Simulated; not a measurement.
rock salt CdO, (110) cell, strained to HfC (held in plane at the lattice of HfC): strain -2.43 and -2.46 % in plane, +2.70 % along the normal after relaxing.

```yaml
crystal:
  lattice:
    - [3.28933, 0.00000, 0.00000]
    - [0.00000, 4.65063, 0.00000]
    - [0.00000, 0.00000, 3.46228]
  atoms:
    - { symbol: Cd, position: [0.00000, 0.00000, 0.00000] }
    - { symbol: O, position: [0.00000, 0.50000, 0.00000] }
    - { symbol: Cd, position: [0.50000, 0.50000, 0.50000] }
    - { symbol: O, position: [0.50000, 0.00000, 0.50000] }
```

Methods: PBE (plane waves to 420 eV, PAW); HSE06 (plane waves to 420 eV, PAW). Geometries and values that name no level are of the first. No spin–orbit coupling; PBE gaps are too small against experiment. Its k-point mesh 9×7×9, Fermi–Dirac width 0.01 eV. HSE06 ran on meshes of its own (6×4×6); its edges and gaps are taken over the mesh and over extra points off it, mostly where PBE has its edges.

All levels ran on one geometry.

```csv
level,mesh,gap (eV),valence edge over the mean potential (eV),conduction edge (eV)
PBE,9×7×9,"closed, bands overlapping by 0.5",–,–
HSE06,6×4×6,(withheld),(withheld),(withheld)
```

Question: What belongs in the gaps?

Answer: 
- HSE06, gap (eV): 0.76
- HSE06, valence edge over the mean potential (eV): 2.49
- HSE06, conduction edge (eV): 3.25
